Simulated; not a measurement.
## A computed series for Hf: response to strain

The reference is Hf in the hcp (Mg type) structure (space group P6_3/mmc, No. 194; relaxed with 0.1 eV smearing).

```
CELL_PARAMETERS angstrom
      3.20400     0.00000     0.00000
     -1.60200     2.77474     0.00000
      0.00000     0.00000     5.07257
ATOMIC_POSITIONS crystal
  Hf 0.33333 0.66667 0.75000
  Hf 0.66667 0.33333 0.25000
```

Cartesian axes are those of the cell as printed.

Strains are applied to the cell and any free atomic positions relax; under biaxial strain the out-of-plane vector relaxes too; under stress the whole cell relaxes.

Level of theory: plane-wave PAW DFT at the PBE level (unnamed code 420 eV), spin-orbit coupling left out.

Notes on the quantities. pressure: mean of the normal stresses, compression positive.

```csv
case,shortest interatomic distance,space group,pressure
base,3.139 Å,P6_3/mmc (No. 194),0.0 GPa
"biaxial strain −2.42 %, plane normal [001], relaxed out of plane",3.126 Å,P6_3/mmc (No. 194),[?]
"biaxial strain −0.85 %, plane normal [001], relaxed out of plane",3.142 Å,P6_3/mmc (No. 194),1.2 GPa
"biaxial strain −0.68 %, plane normal [001], relaxed out of plane",3.142 Å,P6_3/mmc (No. 194),[?]
"biaxial strain +0.51 %, plane normal [001], relaxed out of plane",3.138 Å,P6_3/mmc (No. 194),-0.7 GPa
"biaxial strain +3.35 %, plane normal [001], relaxed out of plane",[?],P6_3/mmc (No. 194),-4.0 GPa
uniaxial strain ε_yy = −2.44 %,3.122 Å,Cmcm (No. 63),2.7 GPa
uniaxial strain ε_zz = +0.72 %,3.154 Å,P6_3/mmc (No. 194),-0.8 GPa
"uniaxial stress, 5 GPa compression along x",3.100 Å,Cmcm (No. 63),–
tensor shear ε_xz = −1.50 %,3.100 Å,C2/c (No. 15),0.0 GPa
```

Question: Some entries are withheld; estimate them.

Answer: 
- biaxial strain −2.42 %, plane normal [001], relaxed out of plane, pressure: 3.5 GPa
- biaxial strain −0.68 %, plane normal [001], relaxed out of plane, pressure: 0.9 GPa
- biaxial strain +3.35 %, plane normal [001], relaxed out of plane, shortest interatomic distance: 3.131 Å

Stability under load was not tested beyond the relaxation. All final runs are without spin polarisation.
